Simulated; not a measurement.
Take WSe₂ in the 2H-MoS2 type structure (space group P6_3/mmc, No. 194; a = 3.231 Å, c = 12.411 Å) as the base.

The change: the layers are restacked (two layers a cell, second turned by 180° and shifted by [0, 0], start P6_3/mmc, shifts in units of the in-plane vectors) and relaxed. This stacking is the base's own, so the structure stays the same.

Levels (PAW): PBEsol-D3(BJ) (420 eV, without spin-orbit coupling); r2SCAN (500 eV, without spin-orbit coupling); HSE06 (420 eV, without spin-orbit coupling); PBEsol+SOC (420 eV, with spin-orbit coupling).

At the geometry relaxed with PBEsol-D3(BJ), these levels gave the following band gaps, in shuffled order: (a) 0.83 eV, (b) 0.60 eV, (c) 0.67 eV, (d) 1.14 eV.

Task: Match each gap to its level.

Result: (a) r2SCAN; (b) PBEsol+SOC; (c) PBEsol-D3(BJ); (d) HSE06.

The other levels were not relaxed again; they use the same geometry. The hybrid gap comes from the SCF mesh plus the semilocal run's edge points and a few special points and is an upper bound. Differences between runs with and without spin-orbit coupling are approximate. Spin-orbit coupling is missing from the scalar runs, and it is large for W. Relaxations can't break the symmetry they start with, and stability was not tested.
